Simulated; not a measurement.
Candidates (primitive cells; geometry: cell and atoms relaxed with PBE):
A. monolayer TiS2, a = 3.4133 Å, b = 3.4133 Å, c = 18.7837 Å, α = 90.00°, β = 90.00°, γ = 120.00°
B. monolayer ZrSe2, a = b = 3.7988 Å, c = 19.0999 Å, α = β = 90.00°, γ = 120.00°
C. monolayer P, a = 4.619 Å, b = 3.305 Å, c = 18.131 Å, α = 90.00°, β = 90.00°, γ = 90.00°
D. monolayer SnO (hypothetical GeS-type layer, not the litharge type of real SnO), a = 3.3618 Å, b = 5.0267 Å, c = 18.4006 Å, α = β = γ = 90.00°
E. monolayer InSe, a = 4.0837 Å, b = 4.0837 Å, c = 21.4063 Å, α = 90.00°, β = 90.00°, γ = 120.00°

### Question
Put the candidates in order of band gap, highest first, for HSE06, rigid bands.

### Answer
D (3.44 eV), E (2.15 eV), C (1.58 eV), B (1.16 eV), A (0.75 eV)

Spin-orbit coupling is left out.

Model free-standing layer, not matched to a measured one here: monolayer InSe, monolayer SnO, monolayer ZrSe2.
